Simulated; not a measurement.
**MgTe: response to strain**

The reference is MgTe in the zinc blende structure (space group F-43m, No. 216).

```
CELL_PARAMETERS angstrom
      0.00000     3.21965     3.21965
      3.21965     0.00000     3.21965
      3.21965     3.21965     0.00000
ATOMIC_POSITIONS crystal
  Mg 0.00000 0.00000 0.00000
  Te 0.25000 0.25000 0.25000
```

Cartesian axes are those of the cell as printed.

Strains are applied to the cell and any free atomic positions relax; under biaxial strain the out-of-plane vector relaxes too.

Level of theory: PBEsol, PAW, cutoff 420 eV, no spin-orbit coupling.

```tsv
biaxial strain, plane normal [111], relaxed out of plane (%)	out-of-plane strain (%)
-2.5	2.15
-2.08	1.79
-1.67	1.43
-1.25	?
-0.83	0.70
-0.42	0.35
0	0.00
```

Task: Fit ε⊥ = −νε + γε² (strains in %) to the rows shown and predict the withheld row.

Result: Least squares on the printed values gives ν = 0.84 (the biaxial Poisson response) and γ = 0.009 (largest residual 0.01 %); this predicts 1.06 %, and the run gives 1.07 %, in agreement.

No phonon test of stability was made.
